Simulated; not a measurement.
## Report: zincblende BP (F-43m), uniaxial stress along [111]

Cell and atoms are relaxed with PBEsol to each stress (compression positive); bands and masses by PBEsol with spin-orbit coupling, rigid bands (plane waves, PAW). Strains are changes of length against the unloaded cell.

```xyz
2
Lattice="0.0000 2.2601 2.2601 2.2601 0.0000 2.2601 2.2601 2.2601 0.0000" Properties=species:S:1:pos:R:3 pbc="T T T"
B      0.0000     0.0000     0.0000
P      1.1301     1.1301     1.1301
```

```
stress (GPa)  strain [111] (%)  strain [1−10] (%)  gap (eV)  mean mₑ*
------------  ----------------  -----------------  --------  --------
-2.00                     0.49              -0.05     1.089      0.33
-1.00                     0.24              -0.02     1.095      0.33
0                            0                  0     1.102      0.33
1.00                     -0.24               0.02     1.087      0.33
2.00                     -0.48               0.05     1.070      0.33
```

[111] is the direction of the load; [11−2] strains as [1−10]. Masses are conductivity masses at 300 K in electron masses, harmonic means over x, y and z.

### Question
From the two loads next to zero, find the Young modulus and the ratio of transverse to axial strain.

### Answer
Between -1.00 and 1.00 GPa the strain along [111] changes by -0.48 % and that along [1−10] by 0.04 %. The modulus is 2.00/0.0048 = 420 GPa and the ratio of the strains about 0.1, as the small transverse strains are rounded (PBEsol, atoms relaxed).

### Question
How fast does the gap move on either side of zero load?

### Answer
Under tension, (1.089 − 1.102) eV over -2.00 GPa = 7 meV/GPa, or about -2.7 eV per unit strain; under compression, (1.070 − 1.102) eV over 2.00 GPa = -16 meV/GPa, or about 6.7 eV per unit strain. The two slopes part by 23 meV/GPa; gaps are resolved to about 0.01 eV, which allows 10 meV/GPa, so they differ, even in sign: the gap has a turning point near zero load.

Masses are those of dilute carriers in rigid bands with one relaxation time, without polarons. Third decimals of gaps are kept for the arithmetic. Every relaxation keeps the zincblende phase (space group R3m under this load), so a transition, a distortion that breaks the symmetry or fracture can't show.
